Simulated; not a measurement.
This concerns the formation energy of CoMo (P4/mmm) from the elements. Reaction: Co (hcp) + Mo (bcc) → CoMo (P4/mmm). The sign is products less reactants. The value is per atom of the solid.

CoMo (P4/mmm), 2 atoms in the cell; this is a structure built by hand that this text hasn't matched to a measured one; spin state with PBE: no moments, k-point mesh 18×18×14 on the run's own vectors.
```
CELL_PARAMETERS angstrom
      2.64593     0.00000     0.00000
      0.00000     2.64593     0.00000
      0.00000     0.00000     3.69936
ATOMIC_POSITIONS crystal
  Co 0.00000 0.00000 0.00000
  Mo 0.50000 0.50000 0.50000
```

Co (hcp, P6₃/mmc), 2 atoms in the cell; spin state with PBE: parallel moments, net moment 3.2 μB a cell, k-point mesh 30×30×16 on the run's own vectors. Conventional cell: a = 2.4934 Å, b = 2.4934 Å, c = 4.0370 Å, α = 90.00°, β = 90.00°, γ = 120.00°.

Mo (bcc, Im-3m), 1 atom in the cell; spin state with PBE: run without spin, k-point mesh 26×26×26 on the run's own vectors. Conventional cell: a = b = c = 3.161 Å, α = β = γ = 90.00°.

Plane-wave PAW calculations with the program, its PAW set soft_1, cutoff 420 eV. The structures are at rest with PBE. Neutral cells; Fermi-Dirac smearing of at most 0.10 eV in the solids, energies taken to zero width. A dispersion term (D3(BJ), or D4 for r2SCAN) was computed beside these levels and is taken off wherever the name lacks it. Space groups of crystals are read within 0.01 Å. Static lattices, no vibrational contributions. No search over spin orders was made beyond those shown.

**Question.** What value does PBE give?

**Answer.** 0.03 eV/atom, for Co (hcp) + Mo (bcc) → CoMo (P4/mmm).
